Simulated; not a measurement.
Crystal: MgS (F-43m, zinc blende, not sure to be the ambient phase, 2 atoms a cell, 22.7 Å³ an atom); both levels run on this one cell.

Complex bands along the normal of (111) by the program (plane waves, PAW, no spin-orbit coupling). r2SCAN gives a gap of 4.13 eV and a slowest mid-gap decay of 0.264 1/Å.

Task: What does PBE give on the same cell, and what does that do to the current through 2 nm?

Result: Gap 3.45 eV, κ = 0.236 1/Å. The mid-gap transmission through 2 nm changes by exp(2 × 20 × (0.264 − 0.236)) = a factor of 3.1 against r2SCAN.

The program is a code for electronic structure.
